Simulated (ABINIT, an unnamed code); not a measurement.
An ABINIT input for a self-consistent single point of AlN (F-43m, 2 atoms in the cell) (DFT, LDA (PW92), plane waves, norm-conserving pseudopotentials (PseudoDojo nc-sr-04 LDA standard)):

```
# AlN, PseudoDojo nc-sr-04 LDA standard
pp_dirpath "./"
pseudos "Al.upf, N.upf"
acell 5.7199411433 5.7199411433 5.7199411433
rprim
        -0.0000000000    0.7071067812    0.7071067812
         0.7071067812   -0.0000000000    0.7071067812
         0.7071067812    0.7071067812   -0.0000000000
natom 2
ntypat 2
znucl 13 7
typat 1 2
xred
         0.0000000000    0.0000000000    0.0000000000
         0.7500000000    0.7500000000    0.7500000000
ecut 1143 eV
occopt 1
nband 6
kptopt 1
ngkpt 7 7 7
nshiftk 1
shiftk 0 0 0
nstep 80
tolvrs 1.0e-10
diemac 9
prtwf 0
prtden 0
enunit 1
```

**Question.** Write the same calculation as an input for the unnamed code.

**Answer.** This is the input that was run; spellings and numerical settings could be chosen otherwise.

Unnamed-code input:
```yaml
crystal:
  lattice:
    - [0.000000, 2.140315, 2.140315]
    - [2.140315, 0.000000, 2.140315]
    - [2.140315, 2.140315, 0.000000]
  atoms:
    - { symbol: Al, position_ang: [0.000000, 0.000000, 0.000000] }
    - { symbol: N, position_ang: [3.210473, 3.210473, 3.210473] }
basis:
  ecutwfc: 420.0
kpoints:
  mp_grid:
    grid: [7, 7, 7]
hamiltonian:
  xc: lda
  pseudopotentials:
    paw: { folder: ./paw }
    kind: paw
scf:
  occupations:
    method: fixed
output:
  forces: true
  eigenvalues: true
  stress: true
```

Basis, cutoffs, solver keys and any potentials are the target program's own. This input uses DFT, LDA (PW92), plane waves, PAW files made with PBE. LDA parametrisations can differ slightly between programs. Both were run: pressure 8.25 GPa in ABINIT and 9.40 in the unnamed code; gap on the mesh 3.607 eV in ABINIT and 3.587 in the unnamed code. The unnamed code's pressure is the one without its finite-basis correction.

On ABINIT: the starting cell comes from a database of computed structures (which also holds hypothetical and non-ambient phases and stackings), without a prior relaxation at this level. For this run, on top of that: lattice scaled by 0.98. With a pressure of about 8 GPa the cell is away from its equilibrium volume at this level.

On the unnamed code: the starting cell comes from a database of computed structures (which also holds hypothetical and non-ambient phases and stackings), without a prior relaxation at this level. For this run, on top of that: lattice scaled by 0.98. With a pressure of about 9.8 GPa (finite-basis correction included) the cell is away from its equilibrium volume at this level.
